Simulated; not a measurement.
**ZrB2: tensor shear ε_xz = +1.43 %**

The reference is ZrB$_{2}$ (space group P6/mmm, No. 191; a = 3.171 Å, c = 3.542 Å; relaxed with 0.1 eV smearing). Axes: x lies along a and z along c of the hexagonal cell.

Now apply this change: a pure shear with ε_xz = ε_zx = 0.0143; the atoms relax in the strained cell.

Level of theory: PBE, scalar-relativistic without spin-orbit coupling. Γ-centred 21×21×16 mesh, Fermi–Dirac width 0.1 eV.

```tsv
quantity	base	changed	shift
volume per atom	10.28 Å³	10.28 Å³	0.00 Å³
energy relative to the base (free energy F)	0 meV/atom	+6.6 meV/atom	+6.6 meV/atom
pressure (mean of the normal stresses, compression positive)	0.0 GPa	0.2 GPa	+0.2 GPa
band gap	zero	zero	–
stress (xx, yy, zz, yz, xz, xy; compression positive)	–	(0.3, 0.1, 0.4, 0.0, -7.2, 0.0) GPa	–
```

Final structure:

```yaml
crystal:
  lattice:
    - [3.17143, 0.00000, 0.04535]
    - [-1.58572, 2.74654, -0.02268]
    - [0.05065, 0.00000, 3.54182]
  atoms:
    - { symbol: Zr, position: [0.00000, 0.00000, 0.00000] }
    - { symbol: B, position: [0.66667, 0.33333, 0.50000] }
    - { symbol: B, position: [0.33333, 0.66667, 0.50000] }
```

No phonon test of stability was made. All final runs are without spin polarisation.
